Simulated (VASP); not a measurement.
# BaTiO3: stress against strain

BaTiO3 (tetragonal perovskite, P4mm, 12.827 Å³/atom and stress up to 0.23 GPa in the relaxed cell, c along z) under an equal strain ε along x and y, with z held. PBEsol in VASP (plane waves, PAW), 600 eV, 8×8×8 Γ-centred mesh, Gaussian smearing 0.05 eV; ions are relaxed, or left where forces stay under 0.02 eV/Å, within the symmetry of each cell. Stress is positive for a compressed cell.

Here s stands for strain and y for stress xx.

| strain (%) | stress xx (GPa) |
|---|---|
| -1.50 | 6.64 |
| -1.00 | 4.23 |
| -0.50 | 1.96 |
| 0.00 | -0.15 |
| 1.00 | -4.03 |
| 1.50 | -5.79 |
| 3.00 | ? |

Using a straight line, estimate the missing y at s = 3.00 from the other rows, showing the fit.

Means: s -0.083333, y 0.477. About the means, the sum of products is -27.647 and the sum of squares of s is 6.7083; the slope is their ratio. Least squares gives y = 0.133 - 4.1212·s. Residuals (row less fit): 0.325, -0.024, -0.234, -0.283, -0.042, 0.259; standard error 0.278 (degrees of freedom: 4). The slope gives the elastic constants C11 + C12 = 412 ± 11 GPa (± standard error of the fit, which holds the terms cut off). At the withheld row, y = 0.133 - 4.1212 × 3.0 = -12.231 GPa. The calculation gives -10.43 GPa, 1.801 GPa above the prediction (10.6 % of the range of y in the table). The row lies outside the fitted rows, so this is an extrapolation. From the scatter of the fitted rows alone, a prediction at this place has a standard error of 0.447 GPa, so the miss is 4.0 times that.

A polynomial of degree 2 through the 11 other runs of the series gives -10.28 there, so most of the miss is curvature that the fit leaves out. Rows are the converged runs of the series near zero and its far end, less any whose ions stayed unrelaxed beside relaxed ones; series whose fitted rows scatter by over a few per cent of the range, as at a crossing or softening among them, aren't shown in this form. Most that stay on the fit to the last digits aren't either.
